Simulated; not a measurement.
Consider the energy of the free Al(111) sheet (cell A) over Al (fcc, Fm-3m). Reaction: 2 Al (fcc) → cell A. A negative value means that the right-hand side lies lower. The value is per atom of the right-hand side.

Cell A: a sheet of composition Al2 laid out as a (111) plane of Al (fcc, Fm-3m), 2 atoms, hexagonal cell of 2.86 Å (7.1 Å²), symmetry P-3m1, 2.4 Å thick under 16 Å of vacuum, in-plane vectors held at the crystal's; planes from bottom to top: Al × 2; all atoms within 0.5 Å of the crystal's sites, so no reconstruction; a model cell; spin state with PBE: run without spin, k-point mesh 18×18×1.
```
CELL_PARAMETERS angstrom
      2.85750     0.00000     0.00000
      1.42875     2.47466     0.00000
      0.00000     0.00000    18.33314
ATOMIC_POSITIONS crystal
  Al 0.66667 0.66667 0.43457
  Al 0.00000 0.00000 0.56543
```

Reference: Al (fcc, Fm-3m), 1 atom in the cell, a perfect crystal on lattice vectors that match the other cells', k-point mesh 18×18×20 on the run's own vectors.

Computed with an electronic-structure code (plane waves, PAW), the program's default PAW set, cutoff 420 eV, 500 eV for r2SCAN. The structures are at rest with PBE, within the held lattices; other levels are single points on them. Neutral cells; Fermi-Dirac smearing of at most 0.10 eV in the solids, energies taken to zero width. The lattices are those relaxed with PBE or held as stated, so at other levels the solids can be strained, which adds to the spread. A dispersion term (D3(BJ), or D4 for r2SCAN) was computed beside these levels and is taken off wherever the name lacks it. No zero-point or thermal terms. Cell A has symmetry P-3m1 and got no random move, so less symmetric positions, which may lie lower, weren't tried.

**Question.** What is the computed value (r2SCAN)?

**Answer.** 406 meV/atom, for 2 Al (fcc) → cell A.

**Question.** What do the other levels give, and how wide is the spread?

**Answer.** 
```
Level  value (meV/atom)  less r2SCAN
-----  ----------------  -----------
PBE                 356          -50
```

The levels span 50 meV/atom, from PBE (356) to r2SCAN (406).

The program is a quantum-chemistry and plane-wave code.
